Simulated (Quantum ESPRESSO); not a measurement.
**A self-consistent single point of La₂O₃ (P1, 5 atoms in the cell) with Quantum ESPRESSO**

Method of the run: LDA (PZ), GBRV 1.5 ultrasoft (LDA) pseudopotentials (plane waves; Quantum ESPRESSO).

Input as run:

```fortran
&control
  calculation = 'scf'
  prefix = 'run'
  outdir = './tmp'
  pseudo_dir = './'
  tprnfor = .true.
  tstress = .true.
/
&system
  ibrav = 0
  nat = 5
  ntyp = 2
  ecutwfc = 40
  ecutrho = 200
  occupations = 'fixed'
  nbnd = 22
/
&electrons
  conv_thr = 1.0e-11
/
ATOMIC_SPECIES
La   138.9055  la_lda_v1.uspp.F.UPF
O     15.9990  o_lda_v1.2.uspp.F.UPF
CELL_PARAMETERS angstrom
   3.9307800000     0.0000000000     0.0000000000
  -1.9653900000     3.4041550000     0.0000000000
   0.0000000000     0.0000000000     6.1119500000
ATOMIC_POSITIONS angstrom
La    1.9299952915    1.1825523847    4.5956607723
La   -0.0286278707    2.2661664084    1.5093888362
O     1.9935245579    1.1010092558    2.2027039963
O     0.0075195821    2.2196179930    3.9396468429
O     0.0283684393    0.0389639581   -0.0235065597
K_POINTS automatic
7 7 4  0 0 0
```

The program printed (abridged):

```
     G-vector sticks info
     --------------------
     sticks:   dense  smooth     PW     G-vecs:    dense   smooth      PW
     Sum         757     595    187                26403    18785    3007

     bravais-lattice index     =            0
     lattice parameter (alat)  =       7.4281  a.u.
     unit-cell volume          =     551.9052 (a.u.)^3
     number of atoms/cell      =            5
     number of atomic types    =            2
     number of electrons       =        40.00
     number of Kohn-Sham states=           22
     kinetic-energy cutoff     =      40.0000  Ry
     charge density cutoff     =     200.0000  Ry
     scf convergence threshold =      1.0E-11
     mixing beta               =       0.7000
     number of iterations used =            8  plain     mixing
     Exchange-correlation= SLA  PZ   NOGX NOGC
                           (   1   1   0   0   0   0   0)

     crystal axes: (cart. coord. in units of alat)
               a(1) = (   1.000000   0.000000   0.000000 )
               a(2) = (  -0.500000   0.866025   0.000000 )
               a(3) = (   0.000000   0.000000   1.554895 )

     reciprocal axes: (cart. coord. in units 2 pi/alat)
               b(1) = (  1.000000  0.577350 -0.000000 )
               b(2) = (  0.000000  1.154701  0.000000 )
               b(3) = (  0.000000 -0.000000  0.643130 )

     ./la_lda_v1.uspp.F.UPF
     Pseudo is Ultrasoft + core correction, Zval = 11.0
     Using radial grid of  995 points,  8 beta functions with:
     Q(r) pseudized with  8 coefficients,  rinner =    1.700   1.700   1.700
                                                       1.700   1.700   1.700
                                                       1.700

     ./o_lda_v1.2.uspp.F.UPF
     Pseudo is Ultrasoft + core correction, Zval =  6.0
     Using radial grid of  737 points,  5 beta functions with:
     Q(r) pseudized with  8 coefficients,  rinner =    0.900   0.900   0.900
                                                       0.900   0.900

     atomic species   valence    mass     pseudopotential
     La               11.00   138.90550     La( 1.00)
     O                 6.00    15.99900     O ( 1.00)

     No symmetry found

   Cartesian axes

     site n.     atom                  positions (alat units)
         1        La     tau(   1) = (   0.4909955   0.3008442   1.1691473  )
         2        La     tau(   2) = (  -0.0072830   0.5765183   0.3839922  )
         3        O      tau(   3) = (   0.5071575   0.2800994   0.5603733  )
         4        O      tau(   4) = (   0.0019130   0.5646762   1.0022557  )
         5        O      tau(   5) = (   0.0072170   0.0099125  -0.0059801  )

     number of k points=    99
                       cart. coord. in units 2pi/alat
        k(    1) = (   0.0000000   0.0000000   0.0000000), wk =   0.0102041
        k(    2) = (   0.0000000   0.0000000   0.1607826), wk =   0.0204082
        k(    3) = (   0.0000000   0.0000000  -0.3215651), wk =   0.0102041
   [... 96 lines left out ...]

     Dense  grid:    26403 G-vectors     FFT dimensions: (  36,  36,  54)

     Smooth grid:    18785 G-vectors     FFT dimensions: (  30,  30,  48)

     Initial potential from superposition of free atoms

     starting charge      39.9427, renormalised to      40.0000

     negative rho (up, down):  1.650E-01 0.000E+00

     Self-consistent Calculation

     iteration #  1     ecut=    40.00 Ry     beta= 0.70
     Davidson diagonalization with overlap
     ethr =  1.00E-02,  avg # of iterations =  2.0

     negative rho (up, down):  1.630E-01 0.000E+00

     total energy              =    -301.15551665 Ry
     estimated scf accuracy    <       1.75982073 Ry

     iteration #  2     ecut=    40.00 Ry     beta= 0.70
     Davidson diagonalization with overlap
     ethr =  4.40E-03,  avg # of iterations =  5.6

     negative rho (up, down):  7.867E-02 0.000E+00

     total energy              =    -300.32631234 Ry
     estimated scf accuracy    <       9.50787208 Ry

     iteration #  3     ecut=    40.00 Ry     beta= 0.70
     Davidson diagonalization with overlap
     ethr =  4.40E-03,  avg # of iterations =  5.0

     negative rho (up, down):  9.411E-02 0.000E+00

     total energy              =    -302.12558222 Ry
     estimated scf accuracy    <       0.09782083 Ry

   [... 14 blocks of this kind left out ...]

     iteration # 18     ecut=    40.00 Ry     beta= 0.70
     Davidson diagonalization with overlap
     ethr =  2.12E-13,  avg # of iterations =  2.0

     negative rho (up, down):  1.234E-01 0.000E+00

     total energy              =    -302.12357157 Ry
     estimated scf accuracy    <          1.3E-11 Ry

     iteration # 19     ecut=    40.00 Ry     beta= 0.70
     Davidson diagonalization with overlap
     ethr =  1.00E-13,  avg # of iterations =  2.2

     negative rho (up, down):  1.234E-01 0.000E+00

     End of self-consistent calculation

          k = 0.0000 0.0000 0.0000 (  2357 PWs)   bands (ev):

   -20.3068 -20.0031  -7.2618  -5.8353  -5.3767  -3.7168  -3.6557  -3.4203
    -3.3596  -3.3181  -2.3652   7.0977   7.1675   7.2794   7.3231   7.4534
     7.8406   9.0824   9.1656   9.4085  13.7092  14.1300

          k = 0.0000 0.0000 0.1608 (  2351 PWs)   bands (ev):

   -20.2804 -20.0319  -7.1645  -5.8464  -5.5586  -3.6941  -3.6336  -3.4637
    -3.3699  -3.1641  -2.3854   6.8874   6.9233   7.0850   7.5128   7.5526
     8.2020   9.0754   9.1542   9.2054  13.9108  14.2147

   [... 97 blocks of this kind left out ...]

     highest occupied, lowest unoccupied level (ev):     9.5297   13.3013

!    total energy              =    -302.12357157 Ry
     estimated scf accuracy    <          4.3E-13 Ry

     The total energy is the sum of the following terms:
     one-electron contribution =     -26.20244856 Ry
     hartree contribution      =      39.33538823 Ry
     xc contribution           =    -119.66421615 Ry
     ewald contribution        =    -195.59229509 Ry

     convergence has been achieved in  19 iterations

     negative rho (up, down):  1.234E-01 0.000E+00

     Forces acting on atoms (cartesian axes, Ry/au):

     atom    1 type  1   force =     0.01108480   -0.01903483    0.00304963
     atom    2 type  1   force =     0.00851619   -0.00485036    0.00570805
     atom    3 type  2   force =    -0.01114431    0.00923881   -0.01280777
     atom    4 type  2   force =    -0.00838975    0.02149236   -0.00452740
     atom    5 type  2   force =    -0.00006693   -0.00684598    0.00857749

     Total force =     0.040865     Total SCF correction =     0.000001

     negative rho (up, down):  1.234E-01 0.000E+00
          total   stress  (Ry/bohr**3)                   (kbar)     P=      -53.03
  -0.00032035   0.00000334   0.00000529          -47.12        0.49        0.78
   0.00000334  -0.00043578  -0.00003615            0.49      -64.11       -5.32
   0.00000529  -0.00003615  -0.00032538            0.78       -5.32      -47.86

   JOB DONE.
```

The run converged in 19 iterations.

The starting cell comes from a database of computed structures (which also holds hypothetical and non-ambient phases and stackings), without a prior relaxation at this level. Its atoms were displaced at random from the sites of space group no. 164. With a pressure of about -5 GPa the cell is away from its equilibrium volume at this level.

Cost on one core of a shared machine: roughly 5 min.
